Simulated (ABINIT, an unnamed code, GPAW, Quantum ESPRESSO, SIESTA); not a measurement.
Code comparison for CuI₂ (P4/mmm, 3 atoms in the cell)

Self-consistent single point.

```
CELL_PARAMETERS angstrom
      5.07453     0.00000     0.00000
      0.00000     5.07453     0.00000
      0.00000     0.00000     4.43420
ATOMIC_POSITIONS crystal
  Cu 0.00000 0.00000 0.00000
  I  0.00000 0.50000 0.00000
  I  0.50000 0.00000 0.00000
```

Shared settings, as the unnamed code writes them: kpoints.mp_grid.grid = 3 3 4; scf.occupations.method = gaussian; scf.occupations.width = 0.02 Ry. Potentials and cutoffs stand in the table.

```
code                                                                                                                                      model  pressure (GPa)       cutoff
----------------  -----------------------------------------------------------------------------------------------------------------------------  --------------  -----------
unnamed                                                                                                         PBEsol, PAW files made with PBE            0.97      30.9 Ry
ABINIT                                                                                       PBEsol, PAW (JTH v2.0 PBE PAW, files made for PBE)            1.31        30 Ha
SIESTA            GGA PBEsol, numerical atomic orbitals DZP, PseudoDojo PBEsol standard norm-conserving potentials (rewritten from UPF to PSML)            0.07  grid 400 Ry
GPAW                                                                                      PBEsol, GPAW PAW datasets PBEsol (made by gpaw-setup)            1.41       850 eV
Quantum ESPRESSO                                                                                   PBEsol, PSlibrary PAW (PBE) pseudopotentials            1.01        50 Ry
```

On the unnamed code's run: spin-orbit coupling is off. Spin polarisation is off; with an odd number of electrons in the cell that forces a metal, and a magnetic state may lie lower.

The spread over the programs that give each value: pressure within 1.34 GPa.

SIESTA uses small atom-centred bases, whose incompleteness enters pressures, forces and empty levels differently from a plane-wave cutoff. The unnamed code's pressure is given at a fixed set of plane waves, as the other plane-wave codes print theirs; with its correction for the finite basis it is 1.00 GPa. In the pressure, SIESTA (by 1.09) lies more than 1 GPa from the median of the plane-wave programs.

On the base mesh (7 7 8) the same programs gave: the unnamed code pressure 1.17 GPa; Quantum ESPRESSO pressure 1.21 GPa; ABINIT pressure 1.51 GPa; GPAW pressure 1.61 GPa; SIESTA pressure 0.27 GPa.

The starting cell comes from a database of computed structures (which also holds hypothetical and non-ambient phases and stackings), without a prior relaxation at this level. Its lattice was rescaled by a random factor within 2.5 % of one.

Left out of this page: CP2K (on another mesh); Elk and FLEUR (not drawn, or without a comparable value).

Keys are those of the unnamed code.
